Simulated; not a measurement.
```yaml
crystal:
  lattice:
    - [2.20450, 1.27277, 13.67127]
    - [-2.20450, 1.27277, 13.67127]
    - [0.00000, -2.54553, 13.67127]
  atoms:
    - { symbol: Bi, position: [0.28560, 0.28560, 0.28560] }
    - { symbol: Bi, position: [0.71440, 0.71440, 0.71440] }
    - { symbol: Bi, position: [0.14657, 0.14657, 0.14657] }
    - { symbol: Bi, position: [0.85343, 0.85343, 0.85343] }
    - { symbol: Te, position: [0.00000, 0.00000, 0.00000] }
    - { symbol: Te, position: [0.57759, 0.57759, 0.57759] }
    - { symbol: Te, position: [0.42241, 0.42241, 0.42241] }
```

**Question.** The LDA or GGA of the relaxation leaves this crystal with little or no gap. Does r2SCAN open one on the same cell?

**Answer.** Yes, about 0.15 eV on the k mesh, so it isn't safe to treat it as a metal; spin-orbit coupling, left out here, can close a gap of this size with elements this heavy.

Spin-orbit coupling is left out.

Formula and space group known from diffraction (Crystallography Open Database), not checked to be the room-temperature form: Bi4Te3 (R-3m).
